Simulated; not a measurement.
```yaml
crystal:
  lattice:
    - [4.93286, 0.00000, 0.00000]
    - [2.46643, 4.27198, 0.00000]
    - [2.46643, -1.42399, 4.12768]
  atoms:
    - { symbol: Ba, position: [0.00000, 0.00000, 0.00000] }
    - { symbol: Te, position: [0.00000, 0.50000, 0.50000] }
```

No spin polarisation.

The values are results of PBE, without spin-orbit coupling, not measurements. Settings: 8×8×8 k-points, 0.05 eV Fermi–Dirac smearing.

**Question.** Predict the in-plane stress and electron mass.

**Answer.** The mean in-plane stress (compression positive) is +0.6 GPa and the electron mass is 1.3 mₑ along k, 0.28 mₑ across (at X).

With Te present, leaving out spin-orbit coupling can change the band edges. The levels and masses belong to the bands next to the band gap. The cells carry an imposed strain or load. Effective masses come from finite differences of ±0.01 Å⁻¹. Along k means along the line from Γ to the band edge. No phonon test of stability was made. The cell was made from BaTe in the rock salt structure (space group Fm-3m, No. 225) by this change: biaxial strain −1.25 %, plane normal [111], relaxed out of plane.
